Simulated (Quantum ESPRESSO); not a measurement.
# Quantum ESPRESSO run on MgTi4O8 (Cm, 13 atoms in the cell): self-consistent single point

Method of the run: PBEsol, SSSP 1.1.2 efficiency (PBE) pseudopotentials (plane waves; Quantum ESPRESSO 7.5).

Input as run:

```fortran
&control
  calculation = 'scf'
  outdir = './tmp'
  pseudo_dir = './'
  tprnfor = .true.
  tstress = .true.
/
&system
  ibrav = 0
  nat = 13
  ntyp = 4
  ecutwfc = 55
  ecutrho = 440
  occupations = 'smearing'
  smearing = 'mp'
  degauss = 0.0036749
  nspin = 2
  starting_magnetization(3) = 0.083
  input_dft = 'pbesol'
/
&electrons
  conv_thr = 1e-10
  mixing_beta = 0.4
/
ATOMIC_SPECIES
Mg    24.3050  Mg.pbe-n-kjpaw_psl.0.3.0.UPF
Ti1   47.8670  ti_pbe_v1.4.uspp.F.UPF
Ti2   47.8670  ti_pbe_v1.4.uspp.F.UPF
O     15.9990  O.pbe-n-kjpaw_psl.0.1.UPF
ATOMIC_POSITIONS alat
Mg    1.301474670    0.000000000    0.005490957
Ti1   1.333992205    0.000000000    0.678137941
Ti1  -0.015401887    0.000000000    0.644284999
Ti1   0.300875492    0.000000000    0.313204177
Ti2   1.639083651    0.000000000    0.298096883
O     0.010185217    0.000000000    0.334919717
O     1.001994031    0.000000000    0.660251746
O     0.281104908    0.000000000    0.002893496
O     1.611430415    0.000000000    0.617193096
O     1.302589978    0.000000000    0.312889044
O     1.318634754    0.000000000    0.951654437
O     0.312094467    0.000000000    0.626704388
O     0.611393344    0.000000000    0.303072168
K_POINTS automatic
5 5 3  0 0 0
CELL_PARAMETERS angstrom
   6.345130000    -1.940300000     0.000000000
   6.345130000     1.940300000     0.000000000
  -1.980487000     0.000000000     6.336246000
```

Output (repeated stretches shortened):

```
     file Mg.pbe-n-kjpaw_psl.0.3.0.UPF: wavefunction(s)  3S renormalized
     file O.pbe-n-kjpaw_psl.0.1.UPF: wavefunction(s)  2P renormalized

     Message from routine setup:
     using ibrav=0 with symmetry is DISCOURAGED, use correct ibrav instead
     G-vector sticks info
     --------------------
     sticks:   dense  smooth     PW     G-vecs:    dense   smooth      PW
     Sum        3081    1545    467               164157    58087    9533

     bravais-lattice index     =            0
     lattice parameter (alat)  =      12.5386  a.u.
     unit-cell volume          =    1052.8537 (a.u.)^3
     number of atoms/cell      =           13
     number of atomic types    =            4
     number of electrons       =        98.00
     number of Kohn-Sham states=           59
     kinetic-energy cutoff     =      55.0000  Ry
     charge density cutoff     =     440.0000  Ry
     scf convergence threshold =      1.0E-10
     mixing beta               =       0.4000
     number of iterations used =            8  plain     mixing
     Exchange-correlation= PBESOL
                           (   1   4  10   8   0   0   0)

     crystal axes: (cart. coord. in units of alat)
               a(1) = (   0.956288  -0.292427   0.000000 )
               a(2) = (   0.956288   0.292427   0.000000 )
               a(3) = (  -0.298483   0.000000   0.954949 )

     reciprocal axes: (cart. coord. in units 2 pi/alat)
               b(1) = (  0.522855 -1.709830  0.163426 )
               b(2) = (  0.522855  1.709830  0.163426 )
               b(3) = ( -0.000000  0.000000  1.047176 )

     ./Mg.pbe-n-kjpaw_psl.0.3.0.UPF
     Pseudo is Projector augmented-wave + core cor, Zval =  2.0
     Shape of augmentation charge: PSQ
     Using radial grid of 1129 points,  4 beta functions with:
     Q(r) pseudized with 0 coefficients

     ./ti_pbe_v1.4.uspp.F.UPF
     Pseudo is Ultrasoft + core correction, Zval = 12.0
   [... lines left out ...]
         7        O      tau(   7) = (   1.0019940   0.0000000   0.6602517  )
         8        O      tau(   8) = (   0.2811049   0.0000000   0.0028935  )
         9        O      tau(   9) = (   1.6114304   0.0000000   0.6171931  )
        10        O      tau(  10) = (   1.3025900   0.0000000   0.3128890  )
        11        O      tau(  11) = (   1.3186348   0.0000000   0.9516544  )
        12        O      tau(  12) = (   0.3120945   0.0000000   0.6267044  )
        13        O      tau(  13) = (   0.6113933   0.0000000   0.3030722  )

     number of k points=    24  Methfessel-Paxton smearing, width (Ry)=  0.0037
                       cart. coord. in units 2pi/alat
        k(    1) = (   0.0000000   0.0000000   0.0000000), wk =   0.0133333
        k(    2) = (   0.0000000   0.0000000   0.3490588), wk =   0.0266667
        k(    3) = (   0.1045710   0.3419660   0.0326852), wk =   0.0533333
   [... 21 lines left out ...]

     Dense  grid:   164157 G-vectors     FFT dimensions: (  90,  90,  90)

     Smooth grid:    58087 G-vectors     FFT dimensions: (  60,  60,  60)

     Initial potential from superposition of free atoms

     starting charge      93.9989, renormalised to      98.0000

     negative rho (up, down):  2.913E-03 2.810E-03
     Self-consistent Calculation

     iteration #  1     ecut=    55.00 Ry     beta= 0.40
     Davidson diagonalization with overlap
     ethr =  1.00E-02,  avg # of iterations =  2.0

     negative rho (up, down):  3.047E-03 3.359E-03

     total energy              =    -839.57365741 Ry
     estimated scf accuracy    <       1.56444936 Ry

     total magnetization       =     0.62 Bohr mag/cell
     absolute magnetization    =     0.70 Bohr mag/cell

     iteration #  2     ecut=    55.00 Ry     beta= 0.40
     Davidson diagonalization with overlap
     ethr =  1.60E-03,  avg # of iterations =  4.0

     negative rho (up, down):  2.556E-03 2.943E-03

     total energy              =    -839.82550891 Ry
     estimated scf accuracy    <       1.36712203 Ry

     total magnetization       =     0.52 Bohr mag/cell
     absolute magnetization    =     0.72 Bohr mag/cell

     iteration #  3     ecut=    55.00 Ry     beta= 0.40
     Davidson diagonalization with overlap
     ethr =  1.40E-03,  avg # of iterations =  2.1

   [... lines left out ...]
     absolute magnetization    =     1.33 Bohr mag/cell

     iteration # 27     ecut=    55.00 Ry     beta= 0.40
     Davidson diagonalization with overlap
     ethr =  2.74E-13,  avg # of iterations =  2.2

     negative rho (up, down):  1.585E-03 3.126E-03

     Magnetic moment per site  (integrated on atomic sphere of radius R)
     atom   1 (R=0.123)  charge=  0.2323  magn=  0.0005
     atom   2 (R=0.113)  charge=  8.1409  magn=  0.1271
     atom   3 (R=0.113)  charge=  8.1429  magn=  0.2333
     atom   4 (R=0.113)  charge=  8.1456  magn=  0.1528
     atom   5 (R=0.118)  charge=  8.3811  magn=  0.2483
     atom   6 (R=0.113)  charge=  5.0415  magn= -0.0059
     atom   7 (R=0.113)  charge=  5.0635  magn= -0.0038
     atom   8 (R=0.113)  charge=  5.0431  magn=  0.0046
     atom   9 (R=0.113)  charge=  5.0433  magn= -0.0096
     atom  10 (R=0.113)  charge=  5.0765  magn=  0.0045
     atom  11 (R=0.113)  charge=  5.0303  magn= -0.0104
     atom  12 (R=0.113)  charge=  5.0451  magn=  0.0063
     atom  13 (R=0.113)  charge=  5.0160  magn= -0.0109
     End of self-consistent calculation

 ------ SPIN UP ------------

          k = 0.0000 0.0000 0.0000 (  7261 PWs)   bands (ev):

   -49.2671 -49.1438 -49.1123 -49.1020 -25.6976 -25.6803 -25.6548 -25.5517
   -25.5061 -25.4998 -25.4752 -25.3981 -25.3864 -25.3732 -25.3051 -25.2947
   -11.2006 -10.6154 -10.0462  -9.8624  -9.7535  -9.4863  -9.3595  -9.2153
     2.1356   2.3270   2.6100   2.6287   2.7560   3.0248   3.2015   3.3756
     3.5119   3.8084   3.8423   3.9539   4.4734   4.5402   4.7432   4.9408
     4.9492   5.1043   5.3088   5.3459   5.5704   5.6343   5.8776   6.2344
     9.0479   9.1424   9.3297   9.8413  10.0038  10.0287  10.2294  10.6975
    10.7355  10.9143  11.1083

          k = 0.0000 0.0000 0.3491 (  7261 PWs)   bands (ev):

   -49.2671 -49.1437 -49.1124 -49.1020 -25.6960 -25.6780 -25.6514 -25.5513
   -25.5071 -25.5002 -25.4752 -25.3980 -25.3843 -25.3719 -25.3111 -25.2990
   -11.1274 -10.6524 -10.0829  -9.8765  -9.7251  -9.5376  -9.3385  -9.2125
     2.2584   2.3370   2.6518   2.6954   2.8539   3.0064   3.0119   3.3335
     3.3854   3.6598   4.0785   4.1818   4.4008   4.5893   4.7255   4.8917
     4.9785   5.2130   5.2247   5.3639   5.5008   5.6158   5.6680   6.1415
     8.9198   9.3433   9.5112   9.6764   9.9924  10.0818  10.2646  10.2844
    10.7674  10.9044  11.1430

   [... 22 blocks of this kind left out ...]

 ------ SPIN DOWN ----------

          k = 0.0000 0.0000 0.0000 (  7261 PWs)   bands (ev):

   -49.0774 -48.8812 -48.7932 -48.7630 -25.4993 -25.4634 -25.3879 -25.3579
   -25.2821 -25.2549 -25.2148 -25.1877 -25.0570 -25.0374 -24.9238 -24.8740
   -11.1825 -10.6019 -10.0343  -9.8577  -9.7510  -9.4758  -9.3608  -9.2211
     2.1989   2.3969   2.6521   2.6889   2.8102   3.0725   3.2391   3.4200
     3.5547   3.8620   3.8838   3.9998   4.4953   4.5730   4.7688   4.9648
     4.9715   5.1313   5.3361   5.3561   5.5830   5.6457   5.8970   6.2375
     9.3201   9.6098   9.6115  10.0692  10.2383  10.2487  10.4795  10.9699
    11.0809  11.2304  11.3001

          k = 0.0000 0.0000 0.3491 (  7261 PWs)   bands (ev):

   -49.0773 -48.8811 -48.7933 -48.7630 -25.4997 -25.4598 -25.3855 -25.3576
   [... lines left out ...]
     the Fermi energy is     9.4518 ev
!    total energy              =    -840.08162813 Ry
     total magnetization       =     1.22 Bohr mag/cell
     absolute magnetization    =     1.33 Bohr mag/cell
   [... lines left out ...]
     atom    2 type  2   force =    -0.00051197    0.00000000    0.00557634
     atom    3 type  2   force =     0.00114518    0.00000000   -0.00569168
     atom    4 type  2   force =    -0.00002770    0.00000000    0.00133042
     atom    5 type  3   force =    -0.00082933    0.00000000    0.00226619
     atom    6 type  4   force =    -0.00314020    0.00000000    0.00479262
     atom    7 type  4   force =     0.00367735    0.00000000    0.00154630
     atom    8 type  4   force =     0.00268856    0.00000000    0.00157908
     atom    9 type  4   force =     0.00075083    0.00000000   -0.00334978
     atom   10 type  4   force =     0.00132045    0.00000000    0.00338358
     atom   11 type  4   force =    -0.00261348    0.00000000   -0.00625003
     atom   12 type  4   force =    -0.00144155    0.00000000   -0.00541663
     atom   13 type  4   force =    -0.00412303    0.00000000    0.00038421

     Total force =     0.016131     Total SCF correction =     0.000009

     negative rho (up, down):  1.585E-03 3.126E-03
          total   stress  (Ry/bohr**3)                   (kbar)     P=      -63.04
  -0.00042350   0.00000000   0.00001149          -62.30        0.00        1.69
   0.00000000  -0.00042103   0.00000000            0.00      -61.94        0.00
   0.00001149   0.00000000  -0.00044117            1.69        0.00      -64.90

   JOB DONE.
```

The run converged in 27 iterations.

The starting cell comes from a database of computed structures (which also holds hypothetical and non-ambient phases and stackings), without a prior relaxation at this level. The run started with a moment on one Ti atom only and ended with 1.22 μB per cell, spread over all four Ti atoms with parallel moments. This is the only magnetic start shown, so the state need not be the lowest. With a pressure of about -6 GPa the cell is away from its equilibrium volume at this level.

Cost on one core of a shared machine: roughly 30 min.
